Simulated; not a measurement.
Response to strain in HfO2

The reference is HfO2 (space group P4_2/nmc, No. 137; a = 3.577 Å, c = 5.203 Å). Axes: x, y, z lie along a, b, c of the conventional cell.

Strains are applied to the cell and any free atomic positions relax; under biaxial strain the out-of-plane vector relaxes too.

Computed with r2SCAN (plane waves to 500 eV, PAW, spin-orbit coupling left out).

```json
[
 {"change": "base", "volume per atom": "11.09 Å³", "gap character": "indirect, Z → Γ", "band gap": "5.27 eV"},
 {"change": "biaxial strain −4.44 %, plane normal [001], relaxed out of plane", "volume per atom": "10.41 Å³", "gap character": "indirect, A → Γ", "band gap": "5.21 eV"},
 {"change": "biaxial strain −2.39 %, plane normal [001], relaxed out of plane", "volume per atom": "10.70 Å³", "gap character": "indirect, A → Γ", "band gap": "5.26 eV"},
 {"change": "isotropic strain −0.33 %", "volume per atom": "10.98 Å³", "gap character": "indirect, Z → Γ", "band gap": "5.27 eV"},
 {"change": "isotropic strain −0.29 %", "volume per atom": "11.00 Å³", "gap character": "indirect, Z → Γ", "band gap": "5.27 eV"},
 {"change": "tensor shear ε_xy = −0.89 %", "volume per atom": "11.09 Å³", "gap character": "indirect, k = (0, 0, 0.429) in the run's primitive reciprocal basis → Γ", "band gap": "5.23 eV"}
]
```

Spin-orbit coupling, missing from the scalar runs, can matter with Hf. Whether these cells are dynamically stable was not tested. This is not the structure that HfO2 has at room temperature and ambient pressure. Labels are those of the standard path for the cell's own space group. The sheared cell's k = (0, 0, 0.429) is a point of the Γ-centred 9 × 9 × 7 mesh, which doesn't contain Z (0, 0, 0.5), so it doesn't show that shear moves the band edge away from Z.

The program is a quantum-chemistry and plane-wave code.
